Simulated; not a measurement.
Base system: MgSe in the rock salt structure (space group Fm-3m, No. 225; a = 5.391 Å). Axes: x, y, z lie along the cube axes.

Structures relaxed with LDA (PAW; 420 eV plane waves; no SOC).

Base:

Simulated powder pattern, Cu Kα1, λ = 1.54056 Å (kinematic, ideal powder, no thermal factors, no anomalous dispersion; the 14 strongest lines at most, above 2 %, up to 2θ = 90°):

```csv
2θ (°),I/Imax (%),hkl
28.66,52,(111)
33.21,100,(200)
47.67,71,(220)
56.57,22,(311)
59.33,24,(222)
69.71,11,(400)
77.04,9.5,(331)
79.43,31,(420)
88.84,24,(422)
```

After one change:

Simulated powder pattern, Cu Kα1, λ = 1.54056 Å (kinematic, ideal powder, no thermal factors, no anomalous dispersion; the 14 strongest lines at most, above 2 %, up to 2θ = 90°):

```csv
2θ (°),I/Imax (%)
28.70,77
33.21,100
33.38,49
47.67,35
47.80,70
56.60,22
56.82,11
59.44,36
69.71,11
79.43,15
79.52,15
79.81,15
88.94,23
89.22,12
```

Task: What was done to the base?
A) uniaxial strain ε_zz = −2.50 %
B) uniaxial strain ε_zz = +1.00 %
C) uniaxial strain ε_zz = −0.50 %
D) uniaxial strain ε_zz = −3.00 %

Result: C, uniaxial strain ε_zz = −0.50 %. Its volume per atom is 19.49 Å³ against 19.59 Å³, and its space group is I4/mmm (No. 139).

No phonon test of stability was made.
